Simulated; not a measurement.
Input and output of a self-consistent single point for BeO (P6_3mc, 8 atoms in the cell) (unnamed code).

Method of the run: PBE (plane waves, PAW; the unnamed code).

The change in words: lattice scaled by 0.98. Reference geometry:
```xyz
8
Lattice="2.7173 0.0000 0.0000 -1.3587 2.3533 0.0000 0.0000 0.0000 8.8958" Properties=species:S:1:pos:R:3 pbc="T T T"
Be     0.0000     0.0000     0.0000
Be     0.0000     0.0000     4.4479
Be     1.3587     0.7844     6.6734
Be     0.0000     1.5688     2.2255
O      0.0000     0.0000     7.2248
O      0.0000     0.0000     2.7769
O      1.3587     0.7844     5.0109
O      0.0000     1.5688     0.5630
```

Reference input (self-consistent single point, DFT, PBE, plane waves, default PAW files): basis.ecutwfc = 420 eV; kpoints.mp_grid.grid = 14 14 4; hamiltonian.xc = pbe; hamiltonian.pseudopotentials = {kind: paw} (the program's default PAW files); scf.occupations.method = gaussian; scf.occupations.width = 0.2 eV. This run's input differs from it in these lines:

```diff
@@ -2,5 +2,5 @@
   lattice:
-    - [2.717311, 0.000000, 0.000000]
-    - [-1.358656, 2.353261, 0.000000]
-    - [0.000000, 0.000000, 8.895781]
+    - [2.662965, 0.000000, 0.000000]
+    - [-1.331483, 2.306196, 0.000000]
+    - [0.000000, 0.000000, 8.717865]
   atoms:
```

Log, with long lists cut:

```
SCF iter   1: F=—  HF=-2652.705499 eV  |F-HF|=—  |Δ(HF+E_count)|=         —  Δρ=1.20e-3  dr2=4.20e-4  ethr=1.77e-3  ⟨swp⟩=6.5  Hψ=9001  notcnv=0
all-band conjugate gradients solve this SCF's bands
preconditioner: auto → none
SCF iter   2: F=—  HF=-2652.706916 eV  |F-HF|=—  |Δ(HF+E_count)|=   1.42e-3  Δρ=5.53e-4  dr2=7.26e-5  ethr=1.31e-6  ⟨swp⟩=2.0  Hψ=3438  notcnv=0
SCF iter   3: F=—  HF=-2652.706953 eV  |F-HF|=—  |Δ(HF+E_count)|=   3.78e-5  Δρ=2.44e-4  dr2=1.98e-5  ethr=2.27e-7  ⟨swp⟩=2.0  Hψ=2424  notcnv=0
SCF iter   4: F=—  HF=-2652.707181 eV  |F-HF|=—  |Δ(HF+E_count)|=   2.27e-4  Δρ=4.95e-5  dr2=7.08e-7  ethr=6.20e-8  ⟨swp⟩=2.0  Hψ=2321  notcnv=0
iter 5 did not close the SCF: its close was put off for the readings that it lacked (scf_convergence_deferred on its scf_iter line)
SCF iter   5: F=-2652.707181 eV  HF=-2652.707181 eV  |F-HF|=3.22e-9  |Δ(HF+E_count)|=   7.83e-8  Δρ=1.45e-5  dr2=5.09e-8  ethr=2.21e-9  ⟨swp⟩=2.8  Hψ=2759  notcnv=0
SCF iter   6: F=-2652.707181 eV  HF=-2652.707181 eV  |F-HF|=2.89e-9  |Δ(HF+E_count)|=   6.76e-9  Δρ=3.21e-6  dr2=4.18e-9  ethr=1.59e-10  ⟨swp⟩=6.1  Hψ=7373  notcnv=0
SCF 1 converged in 6 iterations: F = -2652.707181 eV  dr2 = 4.18e-9
Free energy (F): -2652.707181 eV
Internal energy: -2652.707181 eV  (E = F + TS)
E sigma→0 (E₀):  -2652.707181 eV
Fermi energy:    10.205557 eV
--- Forces (eV/Å), atoms counted from 1 ---
  atom   1  Be     0.00000000    -0.00000000     0.14689821
  atom   2  Be    -0.00000000     0.00000000     0.14689821
  atom   3  Be    -0.00000000    -0.00000000    -0.04641746
  atom   4  Be    -0.00000000     0.00000000    -0.04641746
  atom   5  O      0.00000000    -0.00000000     0.13363325
  atom   6  O     -0.00000000     0.00000000     0.13363325
  atom   7  O     -0.00000000     0.00000000    -0.23416667
  atom   8  O      0.00000000    -0.00000000    -0.23416667
--- Stress (GPa, compression-positive) ---
       11.025930       0.000000       0.000000
        0.000000      11.025930       0.000000
        0.000000       0.000000       9.317220
  P = ⅓ Tr σ = 10.4564 GPa (104.564 kbar)
  The stress holds the Pulay correction. Without it, at fixed plane waves, as pw.x and ABINIT print it: P = 9.5402 GPa
```

The run converged in 6 iterations. Against the reference run the free energy rises by 8.9 meV/atom, the pressure goes from -2.99 to 10.46 GPa, the largest force goes from 0.217 to 0.234 eV/Å and the gap on the mesh goes from 7.257 to 7.864 eV.

The starting cell was generated: these elements placed on a structure prototype, without a prior relaxation; it need not be a known phase or ordering of this composition. Its lattice was rescaled by a random factor within 2.5 % of one. For this run, on top of that: lattice scaled by 0.98. With a pressure of about 10 GPa the cell is away from its equilibrium volume at this level. The unnamed code's pressure includes its estimate of the finite-basis (Pulay) stress. Without the estimate this run gives 9.54 GPa.

Keys are those of the unnamed code.
